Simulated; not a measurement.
## Surface energy of the (110) face (lowest termination tried) of CsCl-type RuAl at several levels of theory

No measured value is used here.

```json
[
 {"level (code)": "PBE", "value (J/m²)": "[?]"},
 {"level (code)": "PBEsol", "value (J/m²)": "2.55"},
 {"level (code)": "r²SCAN", "value (J/m²)": "2.46"}
]
```

Problem. Some entries are withheld; supply them.

Solution. 
- PBE, value (J/m²): 2.25

Computed faces are unreconstructed. Each level is taken at its own relaxed cell. The program's density-functional and Hartree–Fock values are scalar-relativistic unless marked +SOC, with PAW data made under PBE.
